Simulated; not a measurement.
Take a 16-atom supercell of TaC in the rock salt structure (space group Fm-3m, No. 225; a = 4.476 Å) at its relaxed geometry as the base.

All numbers come from PBE (PAW; 420 eV plane waves; no spin-orbit coupling), earlier PAW set.

Base values:

* **Pressure**: 0.0 GPa
* **Mean distance from the defect site to its nearest host atoms**: 224 pm

Modification: one Ta atom is replaced by Lu, atoms relaxed at fixed cell, starting from a slightly rattled geometry.

How does this affect the pressure, largest displacement of a host atom from its site in the perfect cell and mean distance from the defect site to its nearest host atoms?

The pressure goes from zero to 7.2 GPa; the largest displacement of a host atom from its site in the perfect cell is 0.05 Å; the mean distance from the defect site to its nearest host atoms grows by 5 pm, from 224 pm to 229 pm.

The cell is small, so the values are those of an ordered compound at a high defect concentration; dilute-limit values will differ. All final runs are without spin polarisation. An odd electron count without spin: TaC. The defect cell is not spin-polarised.
